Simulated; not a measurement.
# Step by step: energy of configuration A over configuration B

This concerns the energy of configuration A over configuration B. The value is E(A) − E(B).

A: a supercell of 216 sites of Si (diamond, Fd-3m) with two times O on a Si site (2 Si at 1.71 Å); the closest two of these centres are 3.4 Å apart; spin state with PBE: run without spin.

B: a supercell of 216 sites of Si (diamond, Fd-3m) with two times O on a Si site (2 Si at 1.71 Å); the closest two of these centres are 3.6 Å apart; spin state with PBE: parallel moments, net moment 2.0 μB a cell.

Setting: static, neutral cells (PAW) whose structures rest at the PBE level. The program runs with its PAW set soft_1. Other levels take these structures. The lattices are those relaxed with PBE, so at other levels the solids can be strained, which adds to the spread. Larger cells are relaxed from a start prepared with the learned potential CHGNet till forces fall under 0.03 eV/Å, which some starts already meet. A dispersion term (D3(BJ), or D4 for r2SCAN) was computed beside these levels and is taken off wherever the name lacks it. Space groups of crystals are read within 0.01 Å. The supercells are sampled at one k-point. No search over spin orders was made beyond those shown: A was run only without spin, so a magnetic state of A, which may lie lower and would shrink the difference, wasn't tried. Cell A has symmetry C2 and cell B C2/m, so less symmetric positions of either, which may lie lower and would change the difference, weren't tried.

Total energies of the cells in eV, at zero smearing width. They compare only within one column; the weights balance every element.

```
cell          atoms  weight            PBE      r2SCAN+D4
------------  -----  ------  -------------  -------------
A: Si:2 O_Si    216      +1  -137193.61710  -137917.15937
B: Si:2 O_Si    216      −1  -137193.73176  -137917.48608
```

PBE: (-137193.61710) − (-137193.73176) = 0.115 eV.

r2SCAN+D4: (-137917.15937) − (-137917.48608) = 0.327 eV.

What follows from the PBE value: If these are the lowest spin states, and leaving out entropy and all degeneracies (B's triplet has three spin states, which favours B further), the ratio of A to B in equilibrium is exp(−ΔE/k_BT) with ΔE = 0.115 eV: 0.012 at 300 K and 0.26 at 1000 K.
